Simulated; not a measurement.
# How the enthalpy of formation of RhSi2 (model structure, started from the AlB2 type, P6/mmm, No. 191, 3 atoms in the cell) moves with the method

No measured value is used here.

```
level (code)         value (eV/atom)
-------------------  ---------------
PBE                   0.130
PBEsol                0.055
PBE-D3(BJ)            0.036
```

Each level is taken at its own relaxed cell. The program's density-functional and Hartree–Fock values are scalar-relativistic unless marked +SOC, with PAW data made under PBE.

A model structure was made by putting elements into a prototype or built by hand; it is no filed structure, need not be a known phase, and can be a saddle point held by its symmetry.

The program is a quantum-chemistry and plane-wave code.
